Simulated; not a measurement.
Start of a relaxation of (Si)7/(BeSe)7 zinc blende (110) superlattice on Si:

```xyz
28
Lattice="3.8690 0.0000 0.0000 0.0000 5.4673 0.0000 0.0000 0.0000 25.8628" Properties=species:S:1:pos:R:3 pbc="T T T"
Si     0.0000     0.0000     0.0000
Si     1.9345     1.3668     0.0000
Si     1.9345     2.7337     1.9345
Si     0.0000     4.1005     1.9345
Si     0.0000     0.0000     3.8690
Si     1.9345     1.3668     3.8690
Si     1.9345     2.7337     5.8036
Si     0.0000     4.1005     5.8036
Si     0.0000     0.0000     7.7381
Si     1.9345     1.3668     7.7381
Si     1.9345     2.7337     9.6726
Si     0.0000     4.1005     9.6726
Si     0.0000     0.0000    11.6071
Si     1.9345     1.3668    11.6071
Be     1.9345     2.7337    13.4545
Se     0.0000     4.1005    13.4545
Be     0.0000     0.0000    15.2146
Se     1.9345     1.3668    15.2146
Be     1.9345     2.7337    16.9748
Se     0.0000     4.1005    16.9748
Be     0.0000     0.0000    18.7350
Se     1.9345     1.3668    18.7350
Be     1.9345     2.7337    20.4951
Se     0.0000     4.1005    20.4951
Be     0.0000     0.0000    22.2553
Se     1.9345     1.3668    22.2553
Be     1.9345     2.7337    24.0155
Se     0.0000     4.1005    24.0155
```

These are PBE (plane waves to 420 eV, PAW) values and carry that method's errors. No spin–orbit coupling. Its k-point mesh 6×5×1, Fermi–Dirac width 0.01 eV.

Held fixed: cell quantities a, b, angles; free forces relaxed under 0.02 eV/Å.

Task: What does it relax into, and how much energy is released?

Result: The energy falls by 0.395 eV, and the end has space group Pmm2, which the start had and the run cannot lower.

```xyz
28
Lattice="3.8690 0.0000 0.0000 0.0000 5.4673 0.0000 0.0000 0.0000 26.1589" Properties=species:S:1:pos:R:3 pbc="T T T"
Si     0.0000     0.0354     0.1542
Si     1.9345     1.4023    -0.0194
Si     1.9345     2.6449     1.9977
Si     0.0000     4.0156     1.9998
Si     0.0000    -0.0686     3.9334
Si     1.9345     1.2979     3.9376
Si     1.9345     2.6598     5.8700
Si     0.0000     4.0263     5.8700
Si     0.0000    -0.0686     7.8066
Si     1.9345     1.2979     7.8024
Si     1.9345     2.6449     9.7423
Si     0.0000     4.0156     9.7402
Si     0.0000     0.0354    11.5858
Si     1.9345     1.4023    11.7594
Be     1.9345     2.7539    13.5361
Se     0.0000     4.1084    13.5960
Be     0.0000     0.0869    15.3650
Se     1.9345     1.4116    15.3697
Be     1.9345     2.7945    17.1570
Se     0.0000     4.1413    17.1501
Be     0.0000     0.0641    18.9494
Se     1.9345     1.4088    18.9494
Be     1.9345     2.7945    20.7419
Se     0.0000     4.1413    20.7488
Be     0.0000     0.0869    22.5338
Se     1.9345     1.4116    22.5292
Be     1.9345     2.7539    24.3627
Se     0.0000     4.1084    24.3029
```
